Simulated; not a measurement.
Here is the system:

```
CELL_PARAMETERS angstrom
      3.79934     0.00000     0.00000
      0.00000     3.79934     0.00000
      0.00000     0.00000     3.79934
ATOMIC_POSITIONS crystal
  W  0.00000 0.00000 0.00000
  O  0.00000 0.00000 0.50000
  O  0.50000 0.00000 0.00000
  O  0.00000 0.50000 0.00000
```

All values below come from HSE06, rigid bands (plane waves, PAW, scalar-relativistic). How the cell was made: cell and atoms relaxed with PBEsol.

### Question
Predict the electron conductivity mass (n e² τ/σ) at 300 K, by direction if it differs.

### Answer
0.28 mₑ.

### Question
And the band gap?

### Answer
1.70 eV at this level.

Rigid bands, one relaxation time for all states, no polarons. Spin-orbit coupling is left out; it would split the W 5d (t2g) states at the bottom of the conduction band, which changes the electron mass and lowers the gap. Geometry: cell and atoms relaxed with PBEsol.

WO3 (Pm-3m) is not the form stable at room temperature and pressure; it is a metastable, high-pressure, high- or low-temperature or hypothetical form.
